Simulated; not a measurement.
Reference: MgSe (P6_3mc), PBEsol with spin-orbit coupling, rigid bands (plane waves, PAW); axes and stresses refer to this cell.

```xyz
4
Lattice="4.2203 0.0000 0.0000 -2.1101 3.6549 0.0000 0.0000 0.0000 6.7828" Properties=species:S:1:pos:R:3 pbc="T T T"
Mg     2.1101     1.2183     3.3750
Mg     0.0000     2.4366     6.7664
Se     2.1101     1.2183     5.9513
Se     0.0000     2.4366     2.5599
```

The hole mass along x is 2.4 mₑ, the Seebeck coefficient, n-type 1e19 cm⁻³ is -112 μV/K and the hole conductivity mass comes out as 1.26 mₑ.

```csv
Change,hole mass along x,"Seebeck coefficient, n-type 1e19 cm⁻³",hole conductivity mass
biaxial stress xx = yy = -1 GPa (compression positive),___,-111 μV/K,0.77 mₑ
biaxial stress xx = yy = 2 GPa (compression positive),0.86 mₑ,-113 μV/K,1.14 mₑ
hydrostatic pressure 5 GPa,2.2 mₑ,-115 μV/K,___
```

What belongs in the gaps?


- biaxial stress xx = yy = -1 GPa (compression positive), hole mass along x: 2.1 mₑ
- hydrostatic pressure 5 GPa, hole conductivity mass: 0.88 mₑ

Masses are for dilute carriers at 300 K, harmonic means over directions unless an axis is named. Seebeck coefficients are for the stated density at 300 K, with one relaxation time for all states and whether or not that doping can be reached. Stresses and pressures are the targets of the relaxation.  The structure type is held under load, also where the real crystal would transform.

MgSe (P6_3mc) is not the form stable at room temperature and pressure; it is a metastable, high-pressure, high- or low-temperature or hypothetical form.
